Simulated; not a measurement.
PBE against PBEsol: ZnS

The parent structure is ZnS in the wurtzite structure (space group P6_3mc, No. 186; a = 3.8451 Å, c = 6.3057 Å).

(Cell as relaxed with PBE.)

Levels (PAW, earlier PAW set): PBE (420 eV, without spin-orbit coupling); PBEsol (420 eV, without spin-orbit coupling).

Each level relaxes its own structure.

```csv
quantity,PBE,PBEsol
volume per atom,20.19 Å³,(withheld)
lattice parameter a,3.845 Å,(withheld)
lattice parameter c,6.306 Å,(withheld)
band gap,2.07 eV,(withheld)
gap character,direct at Γ,(withheld)
electron mass (principal values),"0.16, 0.18, 0.18 mₑ",(withheld)
```

Task: What does PBEsol give?

Result: 
- volume per atom, PBEsol: 19.23 Å³
- lattice parameter a, PBEsol: 3.782 Å
- lattice parameter c, PBEsol: 6.208 Å
- band gap, PBEsol: 2.15 eV
- gap character, PBEsol: direct at Γ
- electron mass (principal values), PBEsol: 0.16, 0.18, 0.18 mₑ

PBE's volume per atom lies 0.96 Å³ above PBEsol's (5.0 %); PBE's lattice parameter a lies 0.063 Å above PBEsol's (1.7 %); PBE's lattice parameter c lies 0.098 Å above PBEsol's (1.6 %); PBE's band gap lies 0.08 eV below PBEsol's; the two agree on the gap character and electron mass. Neither level is exact; PBEsol is the comparison here, not a measurement.

Effective masses come from finite differences of ±0.01 Å⁻¹. No phonon test of stability was made.
